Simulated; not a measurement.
This concerns the energy change from cell B to cell A (net 2 H added, other atoms rearranged). Reaction: cell B + H2 (gas) → cell A. Negative: the products are lower in energy.

Cell A: a cell of composition Li24Ta24H2O72, 7.21 g/cm³, LiTaO3 with two H atoms taken up, with a, b and their angle held at those of LiTaO3 (R3c); metallic (partly filled levels) with PBE; spin state with PBE: run without spin, k-point mesh 3×3×2.
```xyz
122
Lattice="10.3832 0.0000 -0.0047 -5.1916 8.9921 0.0153 -0.0062 0.0200 13.9626" Properties=species:S:1:pos:R:3 pbc="T T T"
Li    -0.0055     0.0230     3.9256
Li     2.6292     1.4762     1.6085
Li     2.5828     1.5267     8.5917
Li     0.0032     2.9253     5.2484
Li    -0.0249     3.0251    13.0846
Li    -0.0102    -0.0074    10.9061
Ta     2.6204     1.4933     4.6295
Ta    -0.0510     2.8908     2.1748
Ta    -0.0582     2.9447     9.3117
Ta     0.0069     0.0491     6.9640
Ta     0.0183    -0.0506    13.9164
Ta     2.5633     1.5089    11.6014
O      0.9881     1.7410     3.3864
O      3.5738     2.7693     3.3292
O      3.2202     0.0464     3.3103
O     -0.6803     1.4827     1.0222
O      1.5901     3.1454     1.0137
O     -0.9441     4.2482     0.9761
O     -1.6278     3.2056     8.0636
O      0.8270     4.3849     7.8820
O      0.6327     1.5365     8.0382
O      1.9876     3.0739     5.6121
O      1.6010     0.2132     5.6798
O      4.2598     1.2964     5.6534
O      3.5945     0.2151    12.6257
O      0.9241     1.2903    12.6373
O      3.1964     3.0486    12.6413
O      1.9520     0.0471    10.3179
O      4.1571     1.7138    10.3090
O      1.6254     2.8202    10.2964
Li    -2.5997     4.4975     3.9275
Li    -0.0327     5.9961     0.5441
Li    -0.0261     6.1149     8.6780
Li    -2.6254     7.5006     6.3097
Li    -2.5845     7.5095    13.2182
Li    -2.6078     4.4858    10.8948
Ta    -0.0082     6.1143     4.6759
Ta    -2.5458     7.4635     2.3115
Ta    -2.6287     7.5023     9.2925
Ta    -2.6012     4.4964     6.9810
Ta    -2.6360     4.5002    13.9380
Ta    -0.0095     6.0113    11.5773
O     -1.5956     6.1858     3.4165
O      0.9801     7.3233     3.4226
O      0.7659     4.5927     3.2448
O     -3.2187     6.0062     1.0388
O     -1.0363     7.6690     0.9876
O     -3.5651     8.7576     1.0291
O     -4.1752     7.6954     7.9943
O     -1.6404     8.7996     8.0202
O     -1.9700     6.0459     7.9945
O     -0.6608     7.5587     5.7042
O     -0.8885     4.6703     5.7250
O      1.6523     5.7980     5.6677
O      0.9851     4.7338    12.7067
O     -1.6129     5.7953    12.7027
O      0.6060     7.5073    12.6995
O     -0.6273     4.5211    10.3452
O      1.5770     6.1922    10.3139
O     -0.9588     7.2818    10.3168
Li     5.2008     0.0649     3.9061
Li     7.7035     1.4327     1.5716
Li     7.7519     1.5049     8.5842
Li     5.2562     2.9944     6.2300
Li     5.1674     3.0113    13.2379
Li     5.1540     0.0256    10.8728
Ta     7.7718     1.4893     4.6281
Ta     5.1997     3.0255     2.3078
Ta     5.1819     3.0191     9.3054
Ta     5.1825     0.0453     6.9958
Ta     5.1679     0.0395    13.9322
Ta     7.7575     1.4948    11.6356
O      6.2429     1.7061     3.3178
O      8.8357     2.8389     3.4176
O      8.4183     0.0559     3.3043
O      4.5678     1.5301     1.0118
O      6.7864     3.1550     1.0017
O      4.2559     4.2719     1.0016
O      3.5597     3.2116     8.0063
O      6.1306     4.2950     7.9740
O      5.8112     1.5766     7.9862
O      7.1971     3.0442     5.6632
O      6.7732     0.2076     5.6687
O      9.4438     1.2551     5.6259
O      8.7787     0.1954    12.6398
O      6.1187     1.2926    12.6395
O      8.3956     3.0451    12.6178
O      7.1438     0.0503    10.3060
O      9.3596     1.6709    10.3284
O      6.8145     2.7856    10.3145
Li     2.7029     4.4615     3.9936
Li     5.1859     5.9944     1.5948
Li     5.1911     6.0253     8.5616
Li     2.6071     7.5245     6.2624
Li     2.5836     7.5300    13.2185
Li     2.5835     4.5035    10.8865
Ta     5.2459     6.0675     4.6054
Ta     2.5918     7.4971     2.3236
Ta     2.5951     7.5207     9.2902
Ta     2.7167     4.5277     6.8814
Ta     2.6048     4.4856    13.9350
Ta     5.1653     5.9954    11.6052
O      3.6229     6.1943     3.3519
O      6.1579     7.2957     3.3376
O      5.8312     4.5444     3.3287
O      1.9095     5.9476     1.1118
O      4.1502     7.6570     0.9989
O      1.6208     8.7329     1.0146
O      1.0087     7.7126     8.0045
O      3.5519     8.7825     7.9953
O      3.2145     6.0355     7.9877
O      4.5890     7.5315     5.6809
O      4.2129     4.6847     5.6533
O      6.8691     5.7674     5.6476
O      6.1955     4.6965    12.6458
O      3.5372     5.7916    12.6712
O      5.8165     7.5335    12.6516
O      4.5425     4.5494    10.3237
O      6.7649     6.1931    10.3296
O      4.2285     7.2852    10.3282
H      0.1839     4.4510     7.1188
H      1.1476     5.1257     2.4919
```

Cell B: a cell of composition Li24Ta24O72, 7.23 g/cm³, bulk LiTaO3 (R3c) at its own lattice relaxed with PBE, so unstrained; spin state with PBE: run without spin, k-point mesh 3×3×2.
```xyz
120
Lattice="10.3832 0.0000 0.0000 -5.1916 8.9921 0.0000 0.0000 0.0000 13.9224" Properties=species:S:1:pos:R:3 pbc="T T T"
Li     0.0000     0.0000     3.9236
Li     2.5958     1.4987     1.6032
Li     2.5958     1.4987     8.5645
Li     0.0000     2.9974     6.2440
Li     0.0000     2.9974    13.2053
Li     0.0000     0.0000    10.8849
Ta     2.5958     1.4987     4.6379
Ta     0.0000     2.9974     2.3175
Ta     0.0000     2.9974     9.2787
Ta     0.0000     0.0000     6.9583
Ta     0.0000     0.0000    13.9195
Ta     2.5958     1.4987    11.5991
O      1.0179     1.6796     3.2790
O      3.5414     2.7747     3.2790
O      3.2281     0.0418     3.2790
O     -0.6323     1.5405     0.9586
O      1.5779     3.1783     0.9586
O     -0.9456     4.2734     0.9586
O     -1.5779     3.1783     7.9199
O      0.9456     4.2734     7.9199
O      0.6323     1.5405     7.9199
O      1.9635     3.0391     5.5994
O      1.5779     0.1809     5.5994
O      4.2460     1.2760     5.5994
O      3.6137     0.1809    12.5607
O      0.9456     1.2760    12.5607
O      3.2281     3.0391    12.5607
O      1.9635     0.0418    10.2403
O      4.1737     1.6796    10.2403
O      1.6502     2.7747    10.2403
Li    -2.5958     4.4961     3.9236
Li     0.0000     5.9947     1.6032
Li     0.0000     5.9947     8.5645
Li    -2.5958     7.4934     6.2440
Li    -2.5958     7.4934    13.2053
Li    -2.5958     4.4961    10.8849
Ta     0.0000     5.9947     4.6379
Ta    -2.5958     7.4934     2.3175
Ta    -2.5958     7.4934     9.2787
Ta    -2.5958     4.4961     6.9583
Ta    -2.5958     4.4961    13.9195
Ta     0.0000     5.9947    11.5991
O     -1.5779     6.1756     3.2790
O      0.9456     7.2708     3.2790
O      0.6323     4.5378     3.2790
O     -3.2281     6.0365     0.9586
O     -1.0179     7.6743     0.9586
O     -3.5414     8.7694     0.9586
O     -4.1737     7.6743     7.9199
O     -1.6502     8.7694     7.9199
O     -1.9635     6.0365     7.9199
O     -0.6323     7.5352     5.5994
O     -1.0179     4.6769     5.5994
O      1.6502     5.7721     5.5994
O      1.0179     4.6769    12.5607
O     -1.6502     5.7721    12.5607
O      0.6323     7.5352    12.5607
O     -0.6323     4.5378    10.2403
O      1.5779     6.1756    10.2403
O     -0.9456     7.2708    10.2403
Li     5.1916     0.0000     3.9236
Li     7.7874     1.4987     1.6032
Li     7.7874     1.4987     8.5645
Li     5.1916     2.9974     6.2440
Li     5.1916     2.9974    13.2053
Li     5.1916     0.0000    10.8849
Ta     7.7874     1.4987     4.6379
Ta     5.1916     2.9974     2.3175
Ta     5.1916     2.9974     9.2787
Ta     5.1916     0.0000     6.9583
Ta     5.1916     0.0000    13.9195
Ta     7.7874     1.4987    11.5991
O      6.2095     1.6796     3.2790
O      8.7330     2.7747     3.2790
O      8.4197     0.0418     3.2790
O      4.5593     1.5405     0.9586
O      6.7695     3.1783     0.9586
O      4.2460     4.2734     0.9586
O      3.6137     3.1783     7.9199
O      6.1372     4.2734     7.9199
O      5.8239     1.5405     7.9199
O      7.1551     3.0391     5.5994
O      6.7695     0.1809     5.5994
O      9.4376     1.2760     5.5994
O      8.8053     0.1809    12.5607
O      6.1372     1.2760    12.5607
O      8.4197     3.0391    12.5607
O      7.1551     0.0418    10.2403
O      9.3653     1.6796    10.2403
O      6.8418     2.7747    10.2403
Li     2.5958     4.4961     3.9236
Li     5.1916     5.9947     1.6032
Li     5.1916     5.9947     8.5645
Li     2.5958     7.4934     6.2440
Li     2.5958     7.4934    13.2053
Li     2.5958     4.4961    10.8849
Ta     5.1916     5.9947     4.6379
Ta     2.5958     7.4934     2.3175
Ta     2.5958     7.4934     9.2787
Ta     2.5958     4.4961     6.9583
Ta     2.5958     4.4961    13.9195
Ta     5.1916     5.9947    11.5991
O      3.6137     6.1756     3.2790
O      6.1372     7.2708     3.2790
O      5.8239     4.5378     3.2790
O      1.9635     6.0365     0.9586
O      4.1737     7.6743     0.9586
O      1.6502     8.7694     0.9586
O      1.0179     7.6743     7.9199
O      3.5414     8.7694     7.9199
O      3.2281     6.0365     7.9199
O      4.5593     7.5352     5.5994
O      4.1737     4.6769     5.5994
O      6.8418     5.7721     5.5994
O      6.2095     4.6769    12.5607
O      3.5414     5.7721    12.5607
O      5.8239     7.5352    12.5607
O      4.5593     4.5378    10.2403
O      6.7695     6.1756    10.2403
O      4.2460     7.2708    10.2403
```

Reference: an isolated H2 molecule (singlet) in a box of 11 × 11 × 13 Å.

All numbers come from an electronic-structure code, plane waves with PAW, the program's default PAW set, cutoff 420 eV. The structures are at rest with PBE, within the held lattices; other levels are single points on them. HSE06 runs on coarser k-point meshes, mended by the PBE difference between the two meshes. Some cells are metallic or hold partly filled levels, where a hybrid on a coarse mesh is less sure. Neutral cells; Fermi-Dirac smearing of at most 0.05 eV in the solids, energies taken to zero width. The lattices are those relaxed with PBE or held as stated, so at other levels the solids can be strained, which adds to the spread. Larger cells are relaxed from a start prepared with the learned potential CHGNet, on a coarser mesh till forces fall under 0.03 eV/Å, which some starts already meet. A dispersion term (D3(BJ), or D4 for r2SCAN) was computed beside these levels and is taken off wherever the name lacks it. The PAW files were made for PBE and serve at the other functionals too. Space groups of crystals are read within 0.01 Å. Nuclei at rest; no vibrational terms. Cells are local rest points, mostly with their start's symmetry. Spin-orbit coupling is left out. No correction for cell size. Cell B has symmetry R3c within 0.02 Å and got no random move, so less symmetric positions, which may lie lower, weren't tried.

### Question
What is the computed value (PBE)?

### Answer
2.88 eV, for cell B + H2 (gas) → cell A.

### Question
List the value at the remaining levels and say how far they part.

### Answer
| Method | value (eV) | less PBE |
|---|---|---|
| HSE06 | 3.63 | 0.75 |

The levels shown span 0.75 eV, from PBE (2.88) to HSE06 (3.63).
